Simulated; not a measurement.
We look at the energy of one form of HfO2 over another. The value is E(A) − E(B), in meV per atom.

A: HfO2 (Pbca), 24 atoms in the cell; this is a cell whose start was taken from, or built on, an entry of a structure database, and that this text hasn't matched to a measured one, k-point mesh 7×7×4 on the run's own vectors.
```xyz
24
Lattice="-5.1051 0.0000 0.0000 0.0000 0.0000 -5.2684 0.0000 -10.0932 0.0000" Properties=species:S:1:pos:R:3 pbc="T T T"
Hf    -1.2563    -8.9257    -2.8216
Hf    -3.8488    -1.1676    -2.4467
Hf    -1.2963    -1.1676    -0.1875
Hf    -3.8088    -8.9257    -5.0809
Hf    -3.8088    -6.2142    -2.4467
Hf    -1.2963    -3.8791    -2.8216
Hf    -3.8488    -3.8791    -5.0809
Hf    -1.2563    -6.2142    -0.1875
O     -0.0125    -5.2737    -3.8908
O     -5.0925    -4.8195    -1.3775
O     -2.5400    -4.8195    -1.2567
O     -2.5651    -5.2737    -4.0117
O     -2.5651    -9.8662    -1.3775
O     -2.5400    -0.2271    -3.8908
O     -5.0925    -0.2271    -4.0117
O     -0.0125    -9.8662    -1.2567
O     -1.9158    -7.1756    -1.9643
O     -3.1893    -2.9176    -3.3041
O     -0.6368    -2.9176    -4.5985
O     -4.4683    -7.1756    -0.6699
O     -4.4683    -7.9642    -3.3041
O     -0.6368    -2.1290    -1.9643
O     -3.1893    -2.1290    -0.6699
O     -1.9158    -7.9642    -4.5985
```

B: HfO2 (P2₁/c), 12 atoms in the cell, k-point mesh 8×8×8 on the run's own vectors.
```xyz
12
Lattice="5.1608 0.0000 -0.0047 0.0000 5.2123 0.0000 -0.8924 0.0000 5.2767" Properties=species:S:1:pos:R:3 pbc="T T T"
Hf     0.7909     2.3827     3.7368
Hf     3.4775     2.8295     1.5351
Hf     3.0313     4.9889     4.1735
Hf     1.2371     0.2234     1.0985
O      1.4463     3.8716     5.1518
O      2.8221     1.3407     0.1202
O      2.3759     1.2655     2.7585
O      1.8925     3.9468     2.5135
O      0.0357     1.7133     1.8381
O      4.2327     3.4990     3.4339
O      4.6789     4.3194     0.7955
O     -0.4105     0.8928     4.4765
```

Plane-wave PAW calculations with the program, its default PAW set, cutoff 420 eV, 500 eV for r2SCAN. The structures are at rest with PBE; other levels are single points on them. HSE06 runs on coarser k-point meshes, mended by the PBE difference between the two meshes. Neutral cells; Fermi-Dirac smearing of at most 0.05 eV in the solids, energies taken to zero width. The lattices are those relaxed with PBE, so at other levels the solids can be strained, which adds to the spread. Larger cells are relaxed from a start prepared with the learned potential CHGNet, on a coarser mesh till forces fall under 0.03 eV/Å, which some starts already meet. A dispersion term (D3(BJ), or D4 for r2SCAN) was computed beside these levels and is taken off wherever the name lacks it. Nuclei at rest; no vibrational terms. The structures are the rest points that the relaxations reached, not proven lowest. Spin-orbit coupling is left out.

Question: What value does r2SCAN give?

Answer: 15 meV/atom for A less B, so HfO2 (P2₁/c) (B) lies lower.

Question: How does the value move with the functional?

Answer: 
| Level | value (meV/atom) | less r2SCAN |
|---|---|---|
| HSE06 | 19 | 4 |

The levels shown span only 4 meV/atom, too little to tell them apart.
